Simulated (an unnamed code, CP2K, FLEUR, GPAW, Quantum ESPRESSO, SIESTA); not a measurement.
## One structure in several programs: ScZnPd (Cmcm, 6 atoms in the cell)

Self-consistent single point, at a second geometry (lattice scaled by 0.98). First geometry:

```
ScZnPd
1.0
    2.14653    -4.55886     0.00000
    2.14653     4.55886     0.00000
    0.00000     0.00000     5.25138
Sc Zn Pd
2 2 2
Direct
  0.70683   0.29317   0.75000
  0.29317   0.70683   0.25000
  0.00000   0.00000   0.00000
  0.00000   0.00000   0.50000
  0.40354   0.59646   0.75000
  0.59646   0.40354   0.25000
```

Shared settings, as the unnamed code writes them: kpoints.mp_grid.grid = 5 5 4; scf.occupations.method = gaussian; scf.occupations.width = 0.05 eV. Potentials and cutoffs stand in the table.

```
code                                                                                                                                      model  ΔF from the first geometry (meV/atom)  pressure (GPa)  largest force (eV/Å)           cutoff
----------------  -----------------------------------------------------------------------------------------------------------------------------  -------------------------------------  --------------  --------------------  ---------------
GPAW                                                                                      PBEsol, GPAW PAW datasets PBEsol (made by gpaw-setup)                                    3.9            4.53                 0.118           800 eV
SIESTA            GGA PBEsol, numerical atomic orbitals DZP, PseudoDojo PBEsol standard norm-conserving potentials (rewritten from UPF to PSML)                                  -17.9            1.37                 0.150      grid 350 Ry
Quantum ESPRESSO                                                                           PBEsol, GBRV 1.5 ultrasoft (PBESOL) pseudopotentials                                    3.5            4.12                 0.121            50 Ry
unnamed                                                                                                         PBEsol, PAW files made with PBE                                    3.0            4.32                 0.114          default
FLEUR                                                                           PBEsol, all-electron FLAPW (FLEUR), scalar-relativistic valence                                      –               –                 0.120  Kmax 4.3 1/bohr
CP2K                                                                 PBEsol, GPW, DZVP-MOLOPT-SR-GTH basis, GTH-PBE potentials (GTH_POTENTIALS)                                    6.4            5.09                 0.148      grid 600 Ry
```

Size of the force on each atom (eV/Å): Sizes of forces hide their directions.

| code | Sc1 | Sc2 | Zn3 | Zn4 | Pd5 | Pd6 |
|---|---|---|---|---|---|---|
| GPAW | 0.118 | 0.118 | 0.000 | 0.000 | 0.099 | 0.099 |
| SIESTA | 0.083 | 0.083 | 0.000 | 0.000 | 0.150 | 0.150 |
| Quantum ESPRESSO | 0.119 | 0.119 | 0.000 | 0.000 | 0.121 | 0.121 |
| unnamed code | 0.114 | 0.114 | 0.000 | 0.000 | 0.095 | 0.095 |
| FLEUR | 0.120 | 0.120 | 0.000 | 0.000 | 0.094 | 0.094 |
| CP2K | 0.128 | 0.128 | 0.000 | 0.000 | 0.148 | 0.148 |

A dash marks a value that a program does not give, or that is left out as unsure.

On the unnamed code's run: spin polarisation is off.

The spread over the programs that give each value: ΔF from the first geometry within 24.3 meV/atom; pressure within 3.72 GPa; largest force within 0.036 eV/Å.

SIESTA and CP2K use small atom-centred bases, whose incompleteness enters pressures, forces and empty levels differently from a plane-wave cutoff. FLEUR treats all electrons, but the usual bases taken here (sphere radii, linearisation, local orbitals, empty states) were not tested for convergence, so the values are no reference for the others. The unnamed code's pressure is given at a fixed set of plane waves, as the other plane-wave codes print theirs; with its correction for the finite basis it is 4.36 GPa. In the pressure, SIESTA (by 2.94) lies more than 1 GPa from the median of the plane-wave programs.

The starting cell comes from a database of computed structures (which also holds hypothetical and non-ambient phases and stackings), without a prior relaxation at this level. For this run, on top of that: lattice scaled by 0.98.

Left out of this page: Elk (not drawn, or without a comparable value).

Keys are those of the unnamed code.
